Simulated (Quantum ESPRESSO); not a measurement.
Worked example: self-consistent single point of a (001) slab of LiCl (cut from a parent of space group no. 225; 4 atoms in the cell) in Quantum ESPRESSO.

Method: PBEsol, GBRV 1.5 ultrasoft (PBESOL) pseudopotentials (plane waves; Quantum ESPRESSO).

The change in words: vacuum of 30 angstrom (first run: 14 Å). Reference geometry:
```
CELL_PARAMETERS angstrom
      3.64543     0.00000     0.00000
     -3.64543     3.64543     0.00000
      0.00000     0.00000    16.57769
ATOMIC_POSITIONS crystal
  Cl 0.00000 0.50000 0.57775
  Cl 0.00000 0.00000 0.42225
  Li 0.00000 0.00000 0.57775
  Li 0.00000 0.50000 0.42225
```

Reference input (self-consistent single point, DFT, PBEsol, plane waves, GBRV 1.5 ultrasoft (PBESOL) pseudopotentials): ecutwfc = 40 Ry; ecutrho = 200 Ry; occupations = smearing; smearing = fd; degauss = 0.0036749 Ry; mixing_mode = local-TF; potentials = {Cl: cl_pbesol_v1.4.uspp.F.UPF, Li: li_pbesol_v1.4.uspp.F.UPF}; K_POINTS = automatic 4 4 1 0 0 0; conv_thr = 1e-10 Ry; mixing_beta = 0.4. This run's input differs from it in these lines:

```diff
@@ -28,6 +28,6 @@
 ATOMIC_POSITIONS {angstrom}
-Cl   -1.8227160000    1.8227160000    9.5776958200
-Cl    0.0000000000    0.0000000000    6.9999971800
-Li    0.0000000000    0.0000000000    9.5776958200
-Li   -1.8227160000    1.8227160000    6.9999971800
+Cl   -1.8227160000    1.8227160000   17.5776884278
+Cl    0.0000000000    0.0000000000   15.0000105722
+Li    0.0000000000    0.0000000000   17.5776884278
+Li   -1.8227160000    1.8227160000   15.0000105722
 K_POINTS {automatic}
@@ -37,3 +37,3 @@
   -1.0000000000     1.0000000000     0.0000000000
-   0.0000000000     0.0000000000     4.5475249573
+   0.0000000000     0.0000000000     8.9365811789
```

Output, abridged:

```
     Self-consistent Calculation

     iteration #  1     ecut=    40.00 Ry     beta= 0.40

     Threshold (ethr) on eigenvalues was too large:
     Diagonalizing with lowered threshold

     negative rho (up, down):  3.011E-02 0.000E+00

     total energy              =     -95.67090611 Ry
     estimated scf accuracy    <       0.04869795 Ry

     iteration #  2     ecut=    40.00 Ry     beta= 0.40

     negative rho (up, down):  2.695E-02 0.000E+00

     total energy              =     -95.65535380 Ry
     estimated scf accuracy    <       0.02800027 Ry

     iteration #  3     ecut=    40.00 Ry     beta= 0.40

     negative rho (up, down):  2.889E-02 0.000E+00

     total energy              =     -95.65861026 Ry
     estimated scf accuracy    <       0.00317102 Ry

   [... 13 blocks of this kind left out ...]

     iteration # 17     ecut=    40.00 Ry     beta= 0.40

     negative rho (up, down):  2.929E-02 0.000E+00

     total energy              =     -95.65848695 Ry
     estimated scf accuracy    <          3.4E-10 Ry

     iteration # 18     ecut=    40.00 Ry     beta= 0.40

     negative rho (up, down):  2.929E-02 0.000E+00
     End of self-consistent calculation

     the Fermi energy is    -2.4634 ev

!    total energy              =     -95.65848695 Ry
     estimated scf accuracy    <          2.8E-11 Ry
     smearing contrib. (-TS)   =       0.00000000 Ry
     internal energy E=F+TS    =     -95.65848695 Ry

     convergence has been achieved in  18 iterations

     negative rho (up, down):  2.929E-02 0.000E+00

     Forces acting on atoms (cartesian axes, Ry/au):

     atom    1 type  1   force =     0.00000000    0.00000000    0.00588354
     atom    2 type  1   force =     0.00000000    0.00000000   -0.00588354
     atom    3 type  2   force =     0.00000000    0.00000000   -0.01446372
     atom    4 type  2   force =     0.00000000    0.00000000    0.01446372

     Total force =     0.022082     Total SCF correction =     0.000006

     negative rho (up, down):  2.929E-02 0.000E+00
          total   stress  (Ry/bohr**3)                   (kbar)     P=       -5.12
  -0.00004509   0.00000000   0.00000000           -6.63        0.00        0.00
   0.00000000  -0.00004509   0.00000000            0.00       -6.63        0.00
   0.00000000   0.00000000  -0.00001429            0.00        0.00       -2.10

   JOB DONE.
```

The run converged in 18 iterations. Against the reference run the free energy stays essentially unchanged (within 1 meV/atom), the largest force stays at 0.372 eV/Å and the gap on the mesh goes from 5.437 to 5.448 eV. The full log also holds: “c_bands:  1 eigenvalues not converged”.

The starting cell has typed, rounded lattice constants, without a prior relaxation at this level. The slab is cut from that crystal, and its faces are unrelaxed. Its lattice was rescaled by up to half a per cent. Spin polarisation is off, which suits this closed-shell ionic slab; a gap of a slab can lie between surface states.

Cost on one core of a shared machine: roughly 2 min.
